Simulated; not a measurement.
# Point defect O on the Ge site (O_Ge) in rutile GeO2

All values below come from PBE, PAW (plane waves to 420 eV). A supercell of 72 sites (2×2×3 repeats of a cell of 6 atoms) was used; the energies come from a 2×2×2 shifted sampling of its zone. Site at the start: the Ge site. These values are not converged in cell size to better than tenths of an eV.  Spin–orbit coupling is left out. Each state is the lowest found from its start. Spin states were compared only for charges +2 and 0. For the other charges 0.00 eV marks the only state given, and at −2, run without spin polarisation, a magnetic state could lie lower.

```csv
charge,moment (μB),largest move off a lattice site (Å),above the lowest spin state (eV)
+2,0.0,0.50,0.00
+2,not spin-polarised,0.50,0.00
+1,1.0,0.51,0.00
0,0.0,0.50,0.00
0,not spin-polarised,0.50,0.00
−1,1.0,0.60,0.00
−2,not spin-polarised,0.88,0.00
```

Starting moments that weren't kept: charge +2 began with 2 μB and ended with 0.0; charge 0 began with 2 μB and ended with 0.0.

All states together cost roughly 14 core-hours.
